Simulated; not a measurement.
The parent structure is Cs$_{2}$NaBiF$_{6}$ (space group Fm-3m, No. 225; a = 9.352 Å).

(Cell as relaxed with PBE.)

Levels (PAW): PBE (420 eV, no spin-orbit coupling); PBEsol (420 eV, no spin-orbit coupling).

Each level relaxes its own structure.

```tsv
base	PBE	PBEsol
volume per atom	20.45 Å³	19.17 Å³
lattice parameter a	9.352 Å	9.154 Å
band gap	5.03 eV	4.96 eV
```

One thing is altered: hydrostatic tension (pressure −2 GPa).

```json
[
 {"quantity": "shift of the gap caused by the change", "PBE": "-0.10 eV", "PBEsol": "-0.04 eV"},
 {"quantity": "volume per atom", "PBE": "22.37 Å³", "PBEsol": "20.63 Å³"},
 {"quantity": "band gap", "PBE": "4.93 eV", "PBEsol": "4.92 eV"},
 {"quantity": "smallest direct gap", "PBE": "5.01 eV", "PBEsol": "5.05 eV"}
]
```

PBE's shift of the gap caused by the change lies 0.068 eV below PBEsol's; PBE's volume per atom lies 1.74 Å³ above PBEsol's (8.4 %); PBE's smallest direct gap lies 0.04 eV below PBEsol's. Neither level is exact; PBEsol is the comparison here, not a measurement.

Spin-orbit coupling, missing from the scalar runs, can matter with Bi. Load acts through the strain it causes; cell and atoms are relaxed under it. Stability against distortions was not tested.
